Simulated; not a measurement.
Start of a relaxation of (GaSb)4/(InP)10 zinc blende (001) superlattice on InP:

```
CELL_PARAMETERS angstrom
      4.21475     0.00000     0.00000
      0.00000     4.21475     0.00000
      0.00000     0.00000    42.57361
ATOMIC_POSITIONS crystal
  Ga 0.00000 0.00000 0.00000
  Sb 0.50000 0.00000 0.03757
  Ga 0.50000 0.50000 0.07513
  Sb 0.00000 0.50000 0.11270
  Ga 0.00000 0.00000 0.15027
  Sb 0.50000 0.00000 0.18783
  Ga 0.50000 0.50000 0.22540
  Sb 0.00000 0.50000 0.26297
  In 0.00000 0.00000 0.29924
  P  0.50000 0.00000 0.33421
  In 0.50000 0.50000 0.36918
  P  0.00000 0.50000 0.40416
  In 0.00000 0.00000 0.43913
  P  0.50000 0.00000 0.47410
  In 0.50000 0.50000 0.50908
  P  0.00000 0.50000 0.54405
  In 0.00000 0.00000 0.57902
  P  0.50000 0.00000 0.61400
  In 0.50000 0.50000 0.64897
  P  0.00000 0.50000 0.68394
  In 0.00000 0.00000 0.71892
  P  0.50000 0.00000 0.75389
  In 0.50000 0.50000 0.78886
  P  0.00000 0.50000 0.82384
  In 0.00000 0.00000 0.85881
  P  0.50000 0.00000 0.89378
  In 0.50000 0.50000 0.92876
  P  0.00000 0.50000 0.96373
```

Calculation: PBE (plane waves to 420 eV, PAW). Spin–orbit coupling is left out. Its k-point mesh 7×7×1, Fermi–Dirac width 0.01 eV.

Held fixed: cell quantities a, b, angles; free forces relaxed under 0.02 eV/Å.

Problem. What does it relax into, and how much energy is released?

Solution. The energy falls by 0.459 eV, and the end has space group Pmm2, which the start had and the run cannot lower.

```
CELL_PARAMETERS angstrom
      4.21475     0.00000     0.00000
      0.00000     4.21475     0.00000
      0.00000     0.00000    42.67139
ATOMIC_POSITIONS crystal
  Ga 0.00000 0.00000 0.99536
  Sb 0.50000 0.00000 0.03304
  Ga 0.50000 0.50000 0.07045
  Sb 0.00000 0.50000 0.10809
  Ga 0.00000 0.00000 0.14571
  Sb 0.50000 0.00000 0.18331
  Ga 0.50000 0.50000 0.22106
  Sb 0.00000 0.50000 0.25825
  In 0.00000 0.00000 0.30153
  P  0.50000 0.00000 0.33639
  In 0.50000 0.50000 0.37153
  P  0.00000 0.50000 0.40633
  In 0.00000 0.00000 0.44135
  P  0.50000 0.00000 0.47616
  In 0.50000 0.50000 0.51113
  P  0.00000 0.50000 0.54596
  In 0.00000 0.00000 0.58092
  P  0.50000 0.00000 0.61578
  In 0.50000 0.50000 0.65073
  P  0.00000 0.50000 0.68562
  In 0.00000 0.00000 0.72056
  P  0.50000 0.00000 0.75548
  In 0.50000 0.50000 0.79041
  P  0.00000 0.50000 0.82535
  In 0.00000 0.00000 0.86026
  P  0.50000 0.00000 0.89524
  In 0.50000 0.50000 0.93011
  P  0.00000 0.50000 0.96545
```
